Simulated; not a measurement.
Starting structure for H on the 1x1 (110) surface of 3C silicon carbide (cut with top plane C + Si), one in a 2x2 cell, started at the site 'top C'.

```yaml
crystal:
  lattice:
    - [6.19426, 0.00000, 0.00000]
    - [0.00000, 8.76000, 0.00000]
    - [0.00000, 0.00000, 27.00000]
  atoms:
    - { symbol: C, position: [0.00000, 0.36841, 0.35704] }
    - { symbol: C, position: [0.00000, 0.86841, 0.35704] }
    - { symbol: C, position: [0.50000, 0.36841, 0.35704] }
    - { symbol: C, position: [0.50000, 0.86841, 0.35704] }
    - { symbol: Si, position: [0.25000, 0.27125, 0.36602] }
    - { symbol: Si, position: [0.25000, 0.77125, 0.36602] }
    - { symbol: Si, position: [0.75000, 0.27125, 0.36602] }
    - { symbol: Si, position: [0.75000, 0.77125, 0.36602] }
    - { symbol: C, position: [0.25000, 0.11854, 0.41341] }
    - { symbol: C, position: [0.25000, 0.61854, 0.41341] }
    - { symbol: C, position: [0.75000, 0.11854, 0.41341] }
    - { symbol: C, position: [0.75000, 0.61854, 0.41341] }
    - { symbol: Si, position: [0.00000, 0.99658, 0.41191] }
    - { symbol: Si, position: [0.00000, 0.49658, 0.41191] }
    - { symbol: Si, position: [0.50000, 0.99658, 0.41191] }
    - { symbol: Si, position: [0.50000, 0.49658, 0.41191] }
    - { symbol: C, position: [0.00000, 0.37268, 0.47117] }
    - { symbol: C, position: [0.00000, 0.87268, 0.47117] }
    - { symbol: C, position: [0.50000, 0.37268, 0.47117] }
    - { symbol: C, position: [0.50000, 0.87268, 0.47117] }
    - { symbol: Si, position: [0.25000, 0.24764, 0.47189] }
    - { symbol: Si, position: [0.25000, 0.74764, 0.47189] }
    - { symbol: Si, position: [0.75000, 0.24764, 0.47189] }
    - { symbol: Si, position: [0.75000, 0.74764, 0.47189] }
    - { symbol: C, position: [0.25000, 0.12267, 0.52883] }
    - { symbol: C, position: [0.25000, 0.62267, 0.52883] }
    - { symbol: C, position: [0.75000, 0.12267, 0.52883] }
    - { symbol: C, position: [0.75000, 0.62267, 0.52883] }
    - { symbol: Si, position: [0.00000, 0.99762, 0.52811] }
    - { symbol: Si, position: [0.00000, 0.49762, 0.52811] }
    - { symbol: Si, position: [0.50000, 0.99762, 0.52811] }
    - { symbol: Si, position: [0.50000, 0.49762, 0.52811] }
    - { symbol: C, position: [0.00000, 0.36850, 0.58659] }
    - { symbol: C, position: [0.00000, 0.86850, 0.58659] }
    - { symbol: C, position: [0.50000, 0.36850, 0.58659] }
    - { symbol: C, position: [0.50000, 0.86850, 0.58659] }
    - { symbol: Si, position: [0.25000, 0.24654, 0.58809] }
    - { symbol: Si, position: [0.25000, 0.74654, 0.58809] }
    - { symbol: Si, position: [0.75000, 0.24654, 0.58809] }
    - { symbol: Si, position: [0.75000, 0.74654, 0.58809] }
    - { symbol: C, position: [0.25000, 0.11836, 0.64296] }
    - { symbol: C, position: [0.25000, 0.61836, 0.64296] }
    - { symbol: C, position: [0.75000, 0.11836, 0.64296] }
    - { symbol: C, position: [0.75000, 0.61836, 0.64296] }
    - { symbol: Si, position: [0.00000, 0.02120, 0.63398] }
    - { symbol: Si, position: [0.00000, 0.52120, 0.63398] }
    - { symbol: Si, position: [0.50000, 0.02120, 0.63398] }
    - { symbol: Si, position: [0.50000, 0.52120, 0.63398] }
    - { symbol: H, position: [0.25000, 0.11836, 0.68370] }
```

Method: PBE (plane waves to 420 eV, PAW).

Model: 49-atom slab, 7.7 Å thick at the start under the adsorbate (thin: gaps and levels are the slab's own), 3x3x1 mesh, Fermi-Dirac 0.01 eV, dipole correction, 24 atoms held, the rest relaxed; start symmetry kept, larger cells not searched; spin-polarised, no spin-orbit, no U, no dispersion correction. Held atoms (counted from 1): 1, 2, 3, 4, 5, 6, 7, 8, 9, 10, 11, 12, 13, 14, 15, 16, 17, 18, 19, 20, 21, 22, 23, 24.

Question: Which atoms move most when this structure relaxes, how far, and what energy is gained?

Answer: the energy falls by 0.88 eV. At the end it is bonded to C. In PBE it is, or lies within 0.03 eV of, the lowest of the starts that converged. Moves over a fifth of the largest (Å, atoms counted from 1):

```json
[
 {"atom": "H49", "Δx": "0.00", "Δy": "0.63", "Δz": "-0.18"}
]
```

Path of the relaxation:

| step | E − E_final (eV) |
|---|---|
| 1 | 0.881 |
| 2 | 0.378 |
| 3 | 0.099 |
| 4 | 0.020 |
| 6 | 0.001 |
| 7 | 0.000 |
